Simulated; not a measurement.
# Response to strain in Cu

The reference is Cu in the fcc (Cu type) structure (space group Fm-3m, No. 225; a = 3.630 Å; relaxed with 0.1 eV smearing).

Strains are applied to the cell and any free atomic positions relax.

All numbers come from plane-wave PAW DFT at the PBE level (unnamed code 420 eV), without spin-orbit coupling.

Candidates:
(a) isotropic strain +1.50 %
(b) isotropic strain −2.50 %
(c) isotropic strain −2.00 %
(d) isotropic strain −3.00 %

Notes on the quantities. energy relative to the base: free energy F.

Q: Order them by energy relative to the base, lowest first.

A: (a) isotropic strain +1.50 % (+10 meV/atom), (c) isotropic strain −2.00 % (+21 meV/atom), (b) isotropic strain −2.50 % (+33 meV/atom), (d) isotropic strain −3.00 % (+48 meV/atom)

Stability against distortions was not tested. The final runs are not spin-polarised.
